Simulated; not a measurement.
Consider the following.

```
CuI
1.0
    0.02138     2.88414     2.91443
    2.99312    -0.01752     2.95333
    2.98273     2.91265    -0.00713
I Cu
1 1
Direct
  0.75374   0.74724   0.74894
  0.99626   0.00276   0.00106
```

No spin polarisation.

All numbers come from Kohn–Sham DFT with the PBEsol functional, run with PAW and 420 eV plane waves, without spin-orbit coupling, earlier PAW set. k-mesh 10×10×10 (Γ-centred); smearing 0.05 eV (Fermi–Dirac).

Q: What space group does the calculation give?

A: P1 (No. 1).

Q: What is the computed valence-band top at Γ (three highest levels, from the VBM)?

A: 0.00, -0.03, -0.06 eV.

Q: What is the computed band gap?

A: 1.23 eV.

Q: What stress (xx, yy, zz, yz, xz, xy; compression positive) does the calculation give?

A: (1.32, 1.77, 1.58, 0.38, -0.26, -0.09) GPa.

With I present, leaving out spin-orbit coupling can change the band edges. The cells carry an imposed strain or load. No phonon test of stability was made. All final runs are without spin polarisation. The cell was made from CuI in the zinc blende structure (space group F-43m, No. 216) by this change: strain tensor (xx, yy, zz, yz, xz, xy) = (+0.26, −2.10, −1.08, −0.78, +0.54, +0.19) %.
